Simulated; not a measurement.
We consider TiO2 (Pbcn, No. 60, 12 atoms in the cell; start mp-1439; another space group than a measured phase of this formula), described by PBEsol (plane waves, PAW).

Settings: plane-wave cutoff 500 eV, 10×8×8 k mesh (along the axes of the cell as run), gaussian smearing 0.02 eV, no spin polarisation, scalar-relativistic PAW data made under PBE.

Cell (relaxed at this level):

TiO$_{2}$ is taken in the orthorhombic space group Pbcn (No. 60), Pearson symbol oP12. Conventional cell: a = 4.5376 Å, b = 5.4948 Å, c = 4.8791 Å, α = 90.00°, β = 90.00°, γ = 90.00°. Ti on 4c is coordinated by 4 O at 1.867–1.945 Å and 2 O at 2.086 Å. O on 8d has 2 Ti at 1.867–1.945 Å and 1 Ti at 2.086 Å (trigonal planar). (Neighbours: up to the widest gap in distance over summed covalent radii, below 1.35, at either atom; cation-cation and far metal-metal contacts left out.)

Question: Estimate the band gap that the calculation returns.

Answer: 
- band gap = 2.66 eV (on the SCF k mesh)

Note: the relaxation could not lower the start's symmetry, so the cell can be a saddle point above a distorted one.

The computed numbers hold no vibrational or temperature effects.

A start named mp-… is a Materials Project structure, which need not be a measured phase.

The program is an electronic-structure code.
